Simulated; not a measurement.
**CsSnI3: element substitutions**

Take CsSnI3 in the cubic perovskite structure (space group Pm-3m, No. 221; a = 6.130 Å) as the base.

Each row replaces one element on all its sites; cell and atoms are relaxed.

Levels (PAW): PBEsol (420 eV, without spin-orbit coupling); r2SCAN (500 eV, spin-orbit coupling left out).

Band gaps by level, all at the geometries relaxed with PBEsol:

```tsv
case	PBEsol	r2SCAN
base	0.10 eV	0.24 eV
Cs → Na	zero	…
Sn → Re	zero	zero
```

**Question.** What belongs in the blanks?

**Answer.** 
- Cs → Na, r2SCAN: 0.12 eV

The magnetic state is the one reached from the starting moments; the real material's order can differ, and small cells can't hold many antiferromagnetic ones. Single points use the geometry relaxed with PBEsol. Spin-orbit coupling, missing from the scalar runs, can matter with I. Whether these cells are dynamically stable was not tested. As relaxed here, NaSnI3 and CsReI3 are hypothetical phases, not in the database extracts checked. Spin-polarised in the final run: PBEsol CsReI3 and r2SCAN CsReI3; the other runs are not. Many cubic perovskites are stable only at high temperature; tilts and polar distortions were not tested. A zero or small gap of NaSnI3 and CsSnI3 can be the functional's error rather than a property of the material.
